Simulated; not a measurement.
Start of a relaxation of (AlSb)1/(InP)5 zinc blende (001) superlattice on AlSb:

```
CELL_PARAMETERS angstrom
      4.40354     0.00000     0.00000
      0.00000     4.40354     0.00000
      0.00000     0.00000    17.51399
ATOMIC_POSITIONS crystal
  Al 0.00000 0.00000 0.00000
  Sb 0.50000 0.00000 0.08878
  In 0.50000 0.50000 0.17430
  P  0.00000 0.50000 0.25654
  In 0.00000 0.00000 0.33878
  P  0.50000 0.00000 0.42103
  In 0.50000 0.50000 0.50327
  P  0.00000 0.50000 0.58551
  In 0.00000 0.00000 0.66776
  P  0.50000 0.00000 0.75000
  In 0.50000 0.50000 0.83224
  P  0.00000 0.50000 0.91449
```

Calculation: PBE (plane waves to 420 eV, PAW). Scalar-relativistic, without spin–orbit coupling. Its k-point mesh 6×6×2, Fermi–Dirac width 0.01 eV.

Held fixed: cell quantities a, b, angles; free forces relaxed under 0.02 eV/Å.

### Question
What does it relax into, and how much energy is released?

### Answer
The energy falls by 0.408 eV, and the end has space group Pmm2, which the start had and the run cannot lower.

```
CELL_PARAMETERS angstrom
      4.40354     0.00000     0.00000
      0.00000     4.40354     0.00000
      0.00000     0.00000    17.24433
ATOMIC_POSITIONS crystal
  Al 0.00000 0.00000 0.98684
  Sb 0.50000 0.00000 0.07486
  In 0.50000 0.50000 0.17679
  P  0.00000 0.50000 0.25943
  In 0.00000 0.00000 0.34185
  P  0.50000 0.00000 0.42385
  In 0.50000 0.50000 0.50602
  P  0.00000 0.50000 0.58811
  In 0.00000 0.00000 0.67024
  P  0.50000 0.00000 0.75233
  In 0.50000 0.50000 0.83448
  P  0.00000 0.50000 0.91789
```
